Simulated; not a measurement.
Base system: SnSe in the GeS type structure (space group Pnma, No. 62; a = 11.4932 Å, b = 4.1690 Å, c = 4.3845 Å; layered, stacked along the Cartesian x axis).

Computed with PBE-D3(BJ), no spin-orbit coupling.

One change was made to it. Results:

```
quantity                             base       after
-----------------------------  ----------  ----------
shortest interatomic distance     2.766 Å     2.662 Å
density                        6.25 g/cm³  7.80 g/cm³
```

**Question.** Which change produced these results?
A. pressure −1 GPa
B. pressure 4.5 GPa
C. pressure 2.1 GPa
D. pressure 15 GPa

**Answer.** D, pressure 15 GPa. For comparison, the shortest interatomic distance in the other runs: pressure −1 GPa gives 2.776 Å; pressure 2.1 GPa gives 2.744 Å; pressure 4.5 GPa gives 2.721 Å.

A case with no gap was solved on a k-mesh chosen for an insulator, which is coarse for it. Load acts through the strain it causes; cell and atoms are relaxed under it. Stability against distortions was not tested. No other phases were tried under pressure. The final runs are not spin-polarised. Along this pressure series the structure jumps between pressure 4.5 GPa and pressure 9 GPa; cells beyond that are another form of it. The D3 term's C6 switches between coordination references near this geometry, which can add small steps to energies.
